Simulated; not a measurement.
Start of a relaxation of fcc Al (1 1 0) on alpha cristobalite (1 0 0) (film strained to the substrate, faces as cut), prepared with a machine-learned potential:

```yaml
crystal:
  lattice:
    - [7.09880, 0.00000, 0.00147]
    - [0.00000, 5.08305, -0.01502]
    - [-2.95184, -0.50532, 27.07556]
  atoms:
    - { symbol: Si, position: [0.81604, 0.81610, 0.14321] }
    - { symbol: Si, position: [0.28331, 0.19154, 0.04013] }
    - { symbol: Si, position: [0.56745, 0.31517, 0.13360] }
    - { symbol: Si, position: [0.03540, 0.68918, 0.04656] }
    - { symbol: O, position: [0.92839, 0.76756, 0.09515] }
    - { symbol: O, position: [0.63283, 0.62156, 0.13927] }
    - { symbol: O, position: [0.47629, 0.25719, 0.07698] }
    - { symbol: O, position: [0.74898, 0.12206, 0.14534] }
    - { symbol: O, position: [0.22582, 0.88588, 0.05128] }
    - { symbol: O, position: [0.94471, 0.75840, 0.19450] }
    - { symbol: O, position: [0.11298, 0.38328, 0.05776] }
    - { symbol: O, position: [0.41196, 0.26366, 0.17168] }
    - { symbol: Si, position: [0.89871, 0.83903, 0.33284] }
    - { symbol: Si, position: [0.35510, 0.21647, 0.22690] }
    - { symbol: Si, position: [0.64813, 0.33779, 0.32121] }
    - { symbol: Si, position: [0.11429, 0.71781, 0.23838] }
    - { symbol: O, position: [0.04512, 0.78303, 0.29213] }
    - { symbol: O, position: [0.71679, 0.64316, 0.32308] }
    - { symbol: O, position: [0.53628, 0.27294, 0.26731] }
    - { symbol: O, position: [0.83040, 0.14393, 0.32975] }
    - { symbol: O, position: [0.29004, 0.91161, 0.23036] }
    - { symbol: O, position: [0.00160, 0.79166, 0.38807] }
    - { symbol: O, position: [0.18151, 0.41238, 0.23689] }
    - { symbol: O, position: [0.51122, 0.29769, 0.36437] }
    - { symbol: Si, position: [0.98974, 0.86061, 0.52422] }
    - { symbol: Si, position: [0.42952, 0.24375, 0.41633] }
    - { symbol: Si, position: [0.72639, 0.35892, 0.51374] }
    - { symbol: Si, position: [0.18698, 0.74505, 0.42701] }
    - { symbol: O, position: [0.13968, 0.80478, 0.48319] }
    - { symbol: O, position: [0.80438, 0.66176, 0.50913] }
    - { symbol: O, position: [0.58986, 0.29138, 0.46274] }
    - { symbol: O, position: [0.91646, 0.16637, 0.51067] }
    - { symbol: O, position: [0.35813, 0.93956, 0.41540] }
    - { symbol: O, position: [0.25213, 0.44016, 0.42191] }
    - { symbol: Al, position: [0.25298, 0.20253, 0.64480] }
    - { symbol: Al, position: [0.56734, 0.85341, 0.63891] }
    - { symbol: Al, position: [0.91437, 0.53735, 0.64825] }
    - { symbol: Al, position: [0.21558, 0.68901, 0.59717] }
    - { symbol: Al, position: [0.56090, 0.35190, 0.59235] }
    - { symbol: Al, position: [0.89635, 0.03544, 0.61074] }
    - { symbol: Al, position: [0.96931, 0.55282, 0.75068] }
    - { symbol: Al, position: [0.31021, 0.22228, 0.74995] }
    - { symbol: Al, position: [0.63390, 0.87800, 0.74751] }
    - { symbol: Al, position: [0.96023, 0.04603, 0.70856] }
    - { symbol: Al, position: [0.28127, 0.70956, 0.70112] }
    - { symbol: Al, position: [0.61520, 0.36541, 0.69863] }
    - { symbol: Al, position: [0.67675, 0.90534, 0.85608] }
    - { symbol: Al, position: [0.01534, 0.57294, 0.85224] }
    - { symbol: Al, position: [0.34375, 0.23518, 0.85364] }
    - { symbol: Al, position: [0.65999, 0.39825, 0.80638] }
    - { symbol: Al, position: [0.98980, 0.06569, 0.80956] }
    - { symbol: Al, position: [0.33013, 0.73214, 0.80716] }
    - { symbol: Al, position: [0.38056, 0.25275, 0.95698] }
    - { symbol: Al, position: [0.71155, 0.93552, 0.96068] }
    - { symbol: Al, position: [0.03107, 0.59819, 0.95171] }
    - { symbol: Al, position: [0.36117, 0.74623, 0.91360] }
    - { symbol: Al, position: [0.69097, 0.42198, 0.91080] }
    - { symbol: Al, position: [0.02792, 0.09157, 0.91264] }
```

Calculation: PBE (plane waves to 420 eV, PAW). Scalar-relativistic, without spin–orbit coupling; the runs are not spin-polarised. Its k-point mesh 4×5×1, Fermi–Dirac width 0.05 eV.

Held fixed: cell quantities a, b, gamma; free forces relaxed under 0.04 eV/Å.

Problem. What does it relax into, and how much energy is released?

Solution. The energy falls by 1.636 eV, and the end has space group P1.

```yaml
crystal:
  lattice:
    - [7.09833, 0.00026, 0.08173]
    - [0.00002, 5.08304, -0.01838]
    - [-2.64556, -0.52314, 27.10700]
  atoms:
    - { symbol: Si, position: [0.85387, 0.79829, 0.13919] }
    - { symbol: Si, position: [0.32320, 0.19591, 0.04813] }
    - { symbol: Si, position: [0.61081, 0.29637, 0.13756] }
    - { symbol: Si, position: [0.08478, 0.67767, 0.04901] }
    - { symbol: O, position: [0.91720, 0.77313, 0.08322] }
    - { symbol: O, position: [0.67714, 0.60132, 0.14459] }
    - { symbol: O, position: [0.52703, 0.23963, 0.08073] }
    - { symbol: O, position: [0.78907, 0.09970, 0.15050] }
    - { symbol: O, position: [0.26033, 0.89088, 0.05735] }
    - { symbol: O, position: [0.02577, 0.71924, 0.17910] }
    - { symbol: O, position: [0.16554, 0.39432, 0.07065] }
    - { symbol: O, position: [0.44834, 0.25340, 0.17504] }
    - { symbol: Si, position: [0.91536, 0.82295, 0.32587] }
    - { symbol: Si, position: [0.38794, 0.19965, 0.22987] }
    - { symbol: Si, position: [0.67192, 0.32629, 0.32372] }
    - { symbol: Si, position: [0.14635, 0.70104, 0.23201] }
    - { symbol: O, position: [0.02538, 0.80254, 0.27655] }
    - { symbol: O, position: [0.73312, 0.63083, 0.31873] }
    - { symbol: O, position: [0.56354, 0.23821, 0.27149] }
    - { symbol: O, position: [0.85029, 0.12684, 0.33546] }
    - { symbol: O, position: [0.32877, 0.89253, 0.23225] }
    - { symbol: O, position: [0.04409, 0.71747, 0.37366] }
    - { symbol: O, position: [0.21509, 0.39836, 0.24135] }
    - { symbol: O, position: [0.53800, 0.32961, 0.36911] }
    - { symbol: Si, position: [0.00764, 0.78317, 0.51943] }
    - { symbol: Si, position: [0.44901, 0.24540, 0.41888] }
    - { symbol: Si, position: [0.71422, 0.30964, 0.51747] }
    - { symbol: Si, position: [0.19702, 0.74936, 0.42077] }
    - { symbol: O, position: [0.09853, 0.86616, 0.46878] }
    - { symbol: O, position: [0.85346, 0.54960, 0.50340] }
    - { symbol: O, position: [0.60822, 0.20669, 0.46497] }
    - { symbol: O, position: [0.86990, 0.05325, 0.53583] }
    - { symbol: O, position: [0.35466, 0.95881, 0.40737] }
    - { symbol: O, position: [0.29489, 0.46584, 0.43383] }
    - { symbol: Al, position: [0.23878, 0.22581, 0.64362] }
    - { symbol: Al, position: [0.56285, 0.89681, 0.64233] }
    - { symbol: Al, position: [0.89481, 0.56696, 0.64749] }
    - { symbol: Al, position: [0.21401, 0.71610, 0.59781] }
    - { symbol: Al, position: [0.55315, 0.39397, 0.59552] }
    - { symbol: Al, position: [0.88814, 0.06273, 0.60645] }
    - { symbol: Al, position: [0.93168, 0.58152, 0.75143] }
    - { symbol: Al, position: [0.26548, 0.24451, 0.75062] }
    - { symbol: Al, position: [0.59403, 0.91184, 0.74968] }
    - { symbol: Al, position: [0.91460, 0.07464, 0.70559] }
    - { symbol: Al, position: [0.24852, 0.73717, 0.70101] }
    - { symbol: Al, position: [0.58157, 0.40709, 0.70062] }
    - { symbol: Al, position: [0.62909, 0.92823, 0.85234] }
    - { symbol: Al, position: [0.96376, 0.60192, 0.85547] }
    - { symbol: Al, position: [0.29808, 0.25777, 0.85491] }
    - { symbol: Al, position: [0.61338, 0.42298, 0.80498] }
    - { symbol: Al, position: [0.94924, 0.09152, 0.80691] }
    - { symbol: Al, position: [0.28032, 0.75249, 0.80614] }
    - { symbol: Al, position: [0.33972, 0.26546, 0.95840] }
    - { symbol: Al, position: [0.66126, 0.94473, 0.95142] }
    - { symbol: Al, position: [0.98678, 0.63204, 0.95934] }
    - { symbol: Al, position: [0.31078, 0.76203, 0.91103] }
    - { symbol: Al, position: [0.64822, 0.43962, 0.91029] }
    - { symbol: Al, position: [0.98456, 0.11890, 0.91200] }
```
